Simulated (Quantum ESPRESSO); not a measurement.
A self-consistent single point of Na2Se (Fm-3m, 3 atoms in the cell) with Quantum ESPRESSO

Level of theory: PBEsol, PseudoDojo standard norm-conserving (PBESOL) pseudopotentials (plane waves; Quantum ESPRESSO).

Input:

```fortran
&control
    calculation = 'scf',
    prefix = 'scf',
    outdir = './tmp',
    pseudo_dir = './',
    tprnfor = .true.,
    tstress = .true.,
/
&system
    ibrav = 0,
    nat = 3,
    ntyp = 2,
    ecutwfc = 90,
    occupations = 'smearing',
    smearing = 'fd',
    degauss = 0.0036749,
/
&electrons
    conv_thr = 1.0d-9,
    mixing_beta = 0.3,
/
ATOMIC_SPECIES
Na    22.9898  Na.upf
Se    78.9710  Se.upf
CELL_PARAMETERS angstrom
   0.000000000     3.379775000     3.379775000
   3.379775000     0.000000000     3.379775000
   3.379775000     3.379775000     0.000000000
ATOMIC_POSITIONS bohr
Na    3.193424556    3.193424556    3.193424556
Na    9.580273669    9.580273669    9.580273669
Se    0.000000000    0.000000000    0.000000000
K_POINTS automatic
7 7 7  0 0 0
```

Output, abridged:

```
     Message from routine setup:
     using ibrav=0 with symmetry is DISCOURAGED, use correct ibrav instead
     G-vector sticks info
     --------------------
     sticks:   dense  smooth     PW     G-vecs:    dense   smooth      PW
     Sum        2029    2029    583                60039    60039    9185

     bravais-lattice index     =            0
     lattice parameter (alat)  =       9.0324  a.u.
     unit-cell volume          =     521.0627 (a.u.)^3
     number of atoms/cell      =            3
     number of atomic types    =            2
     number of electrons       =        34.00
     number of Kohn-Sham states=           21
     kinetic-energy cutoff     =      90.0000  Ry
     charge density cutoff     =     360.0000  Ry
     scf convergence threshold =      1.0E-09
     mixing beta               =       0.3000
     number of iterations used =            8  plain     mixing
     Exchange-correlation= PBESOL
                           (   1   4  10   8   0   0   0)

     crystal axes: (cart. coord. in units of alat)
               a(1) = (   0.000000   0.707107   0.707107 )
               a(2) = (   0.707107   0.000000   0.707107 )
               a(3) = (   0.707107   0.707107   0.000000 )

     reciprocal axes: (cart. coord. in units 2 pi/alat)
               b(1) = ( -0.707107  0.707107  0.707107 )
               b(2) = (  0.707107 -0.707107  0.707107 )
               b(3) = (  0.707107  0.707107 -0.707107 )

     ./Na.upf
     Pseudo is Norm-conserving, Zval =  9.0
     Using radial grid of 2016 points,  4 beta functions with:

     ./Se.upf
     Pseudo is Norm-conserving + core correction, Zval = 16.0
     Using radial grid of 1198 points,  6 beta functions with:

     atomic species   valence    mass     pseudopotential
     Na                9.00    22.98980     Na( 1.00)
     Se               16.00    78.97100     Se( 1.00)

     48 Sym. Ops., with inversion, found

   Cartesian axes

     site n.     atom                  positions (alat units)
         1        Na     tau(   1) = (   0.3535534   0.3535534   0.3535534  )
         2        Na     tau(   2) = (   1.0606602   1.0606602   1.0606602  )
         3        Se     tau(   3) = (   0.0000000   0.0000000   0.0000000  )

     number of k points=    20  Fermi-Dirac smearing, width (Ry)=  0.0037
                       cart. coord. in units 2pi/alat
        k(    1) = (   0.0000000   0.0000000   0.0000000), wk =   0.0058309
        k(    2) = (   0.1010153   0.1010153  -0.1010153), wk =   0.0466472
        k(    3) = (   0.2020305   0.2020305  -0.2020305), wk =   0.0466472
   [... 17 lines left out ...]

     Dense  grid:    60039 G-vectors     FFT dimensions: (  60,  60,  60)

     Initial potential from superposition of free atoms

     starting charge      33.9871, renormalised to      34.0000

     Self-consistent Calculation

     iteration #  1     ecut=    90.00 Ry     beta= 0.30
     Davidson diagonalization with overlap
     ethr =  1.00E-02,  avg # of iterations =  4.5

     Threshold (ethr) on eigenvalues was too large:
     Diagonalizing with lowered threshold

     Davidson diagonalization with overlap
     ethr =  3.71E-04,  avg # of iterations =  1.9

     total energy              =    -424.97174602 Ry
     estimated scf accuracy    <       0.12434227 Ry

     iteration #  2     ecut=    90.00 Ry     beta= 0.30
     Davidson diagonalization with overlap
     ethr =  3.66E-04,  avg # of iterations =  2.0

     total energy              =    -424.97534059 Ry
     estimated scf accuracy    <       0.02034812 Ry

     iteration #  3     ecut=    90.00 Ry     beta= 0.30
     Davidson diagonalization with overlap
     ethr =  5.98E-05,  avg # of iterations =  2.2

     total energy              =    -424.97746862 Ry
     estimated scf accuracy    <       0.00281920 Ry

   [... 6 blocks of this kind left out ...]

     iteration # 10     ecut=    90.00 Ry     beta= 0.30
     Davidson diagonalization with overlap
     ethr =  3.72E-11,  avg # of iterations =  3.0

     total energy              =    -424.97769475 Ry
     estimated scf accuracy    <          2.6E-09 Ry

     iteration # 11     ecut=    90.00 Ry     beta= 0.30
     Davidson diagonalization with overlap
     ethr =  7.63E-12,  avg # of iterations =  2.0

     End of self-consistent calculation

          k = 0.0000 0.0000 0.0000 (  7583 PWs)   bands (ev):

   -47.3988 -47.3909 -42.3638 -42.3638 -42.3638 -42.3598 -42.3598 -19.5201
   -19.5201 -19.5201 -19.4796 -19.4796 -19.4796  -7.7618   2.8646   2.8646
     2.8646   4.8752   9.9115   9.9115   9.9115

          k = 0.1010 0.1010-0.1010 (  7555 PWs)   bands (ev):

   -47.3984 -47.3913 -42.3638 -42.3638 -42.3638 -42.3598 -42.3598 -19.5189
   -19.5183 -19.5183 -19.4826 -19.4817 -19.4817  -7.7236   2.3235   2.8322
     2.8322   5.5360   9.6702  10.0314  10.0314

   [... 18 blocks of this kind left out ...]

     the Fermi energy is     3.9286 ev

!    total energy              =    -424.97769475 Ry
     estimated scf accuracy    <          1.0E-10 Ry
     smearing contrib. (-TS)   =      -0.00000000 Ry
     internal energy E=F+TS    =    -424.97769475 Ry

     The total energy is F=E-TS. E is the sum of the following terms:
     one-electron contribution =    -306.61850446 Ry
     hartree contribution      =     156.73095217 Ry
     xc contribution           =     -75.07569497 Ry
     ewald contribution        =    -200.01444749 Ry

     convergence has been achieved in  11 iterations

     Forces acting on atoms (cartesian axes, Ry/au):

     atom    1 type  1   force =    -0.00000000    0.00000000    0.00000000
   [... zero for the other atoms too ...]

     Total force =     0.000000     Total SCF correction =     0.000000

          total   stress  (Ry/bohr**3)                   (kbar)     P=        1.54
   0.00001046  -0.00000000  -0.00000000            1.54       -0.00       -0.00
  -0.00000000   0.00001046   0.00000000           -0.00        1.54        0.00
  -0.00000000   0.00000000   0.00001046           -0.00        0.00        1.54

   JOB DONE.
```

The run converged in 11 iterations.

The starting cell comes from a database of computed structures (which also holds hypothetical and non-ambient phases and stackings), without a prior relaxation at this level.

Cost on one core of a shared machine: roughly 50 s.
